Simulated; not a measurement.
```yaml
crystal:
  lattice:
    - [9.26968, 0.00000, 0.00000]
    - [-4.63484, 8.02778, 0.00000]
    - [0.00000, 0.00000, 28.49000]
  atoms:
    - { symbol: Te, position: [0.23917, 0.04895, 0.30942] }
    - { symbol: Te, position: [0.38114, 0.47651, 0.30912] }
    - { symbol: Te, position: [0.52349, 0.90463, 0.30912] }
    - { symbol: Te, position: [0.66667, 0.33333, 0.30923] }
    - { symbol: Te, position: [0.80978, 0.76083, 0.30942] }
    - { symbol: Te, position: [0.95105, 0.19022, 0.30942] }
    - { symbol: Te, position: [0.09537, 0.61886, 0.30912] }
    - { symbol: Mo, position: [0.19014, 0.23960, 0.37292] }
    - { symbol: Mo, position: [0.33333, 0.66667, 0.37289] }
    - { symbol: Mo, position: [0.47767, 0.09575, 0.37317] }
    - { symbol: Mo, position: [0.61807, 0.52233, 0.37317] }
    - { symbol: Mo, position: [0.76040, 0.95054, 0.37292] }
    - { symbol: Mo, position: [0.90425, 0.38193, 0.37317] }
    - { symbol: Mo, position: [0.04946, 0.80986, 0.37292] }
    - { symbol: Te, position: [0.23934, 0.05023, 0.43630] }
    - { symbol: Te, position: [0.38015, 0.47690, 0.43704] }
    - { symbol: Te, position: [0.52310, 0.90325, 0.43704] }
    - { symbol: Te, position: [0.66667, 0.33333, 0.43744] }
    - { symbol: Te, position: [0.81088, 0.76066, 0.43630] }
    - { symbol: Te, position: [0.94977, 0.18912, 0.43630] }
    - { symbol: Te, position: [0.09675, 0.61985, 0.43704] }
    - { symbol: Te, position: [0.33333, 0.66667, 0.56256] }
    - { symbol: Te, position: [0.18912, 0.94977, 0.56370] }
    - { symbol: Te, position: [0.47690, 0.38015, 0.56296] }
    - { symbol: Te, position: [0.76066, 0.81088, 0.56370] }
    - { symbol: Te, position: [0.61985, 0.09675, 0.56296] }
    - { symbol: Te, position: [0.90325, 0.52310, 0.56296] }
    - { symbol: Te, position: [0.05023, 0.23934, 0.56370] }
    - { symbol: Mo, position: [0.38193, 0.90425, 0.62683] }
    - { symbol: Mo, position: [0.23960, 0.19014, 0.62708] }
    - { symbol: Mo, position: [0.52233, 0.61807, 0.62683] }
    - { symbol: Mo, position: [0.80986, 0.04946, 0.62708] }
    - { symbol: Mo, position: [0.66667, 0.33333, 0.62711] }
    - { symbol: Mo, position: [0.95054, 0.76040, 0.62708] }
    - { symbol: Mo, position: [0.09575, 0.47767, 0.62683] }
    - { symbol: Te, position: [0.33333, 0.66667, 0.69077] }
    - { symbol: Te, position: [0.19022, 0.95105, 0.69058] }
    - { symbol: Te, position: [0.47651, 0.38114, 0.69088] }
    - { symbol: Te, position: [0.76083, 0.80978, 0.69058] }
    - { symbol: Te, position: [0.61886, 0.09537, 0.69088] }
    - { symbol: Te, position: [0.90463, 0.52349, 0.69088] }
    - { symbol: Te, position: [0.04895, 0.23917, 0.69058] }
```

All values below come from PBE+D3(BJ) (plane waves to 420 eV, PAW). No spin–orbit coupling; the runs are not spin-polarised; with elements this heavy it can move edges by tenths of an eV. Its k-point mesh 4×4×1, Fermi–Dirac width 0.01 eV. A dipole correction is on.

**Question.** Name the layers and their stacking, and give its binding and gap.

**Answer.** 2 layers of MoTe2, twisted by 21.8° (MoTe2 trigonal-prismatic (1H)).
- step of the vacuum level across the stack (top less bottom): 0.00 eV
- interaction energy of the frozen layers: -28.3 meV/Å²
- interaction energy without the D3 term at this geometry: +5.2 meV/Å²
- PBE gap over the mesh and listed points off it: 1.13 eV
- valence and conduction edges under the vacuum level of the lower face: 4.82 and 3.69 eV
